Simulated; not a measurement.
Take HgF2 in the fluorite structure (space group Fm-3m, No. 225; a = 5.539 Å) as the base. Axes: x, y, z lie along the cube axes.

All numbers come from PBEsol (plane waves to 420 eV, PAW, spin-orbit coupling left out).

Now apply this change: uniaxial strain ε_zz = −2.50 %, all other strain components held at zero, atoms relaxed at fixed cell.

Predict the stress tensor and what it implies for the stiffness.

Stress of the strained cell less that of the base (GPa, compression positive):
```
   2.06    0.00    0.00
   0.00    2.06    0.00
   0.00    0.00    4.03
```

Then −Δσ_ii/ε with ε = -0.0250 gives secant stiffness values (nonlinear terms included at this strain): C33 ≈ 161 GPa, C13 ≈ 83 GPa and C23 ≈ 83 GPa.

As a check, the harmonic strain energy −½ V₀ Δσ:ε is 4.5 meV/atom; the computed energy rise is 4.4 meV/atom.

Whether these cells are dynamically stable was not tested.

The program is an electronic-structure code.
